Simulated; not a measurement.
```
InSb
1.0
    4.57445     0.00000     0.00000
    2.28723     3.96159     0.00000
    2.28723    -1.32053     3.88590
In Sb
1 1
Direct
  0.99572   0.00214   0.00642
  0.50428   0.24786   0.74358
```

No spin polarisation.

All numbers come from PBE/PAW, no spin-orbit coupling. k-mesh 12×12×12 (Γ-centred); smearing 0.05 eV (Fermi–Dirac).

What is the computed space group?

R3m (No. 160).

What pressure (mean of the normal stresses, compression positive) does the calculation give?

1.5 GPa.

What band gap does the calculation give?

Zero.

Spin-orbit coupling, missing from the scalar runs, can matter with Sb. The cells carry an imposed strain or load. Whether these cells are dynamically stable was not tested. The final runs are not spin-polarised. The cell was made from InSb in the zinc blende structure (space group F-43m, No. 216) by this change: biaxial strain −2.50 %, plane normal [111], relaxed out of plane. A zero or small gap of InSb can be the functional's error rather than a property of the material.
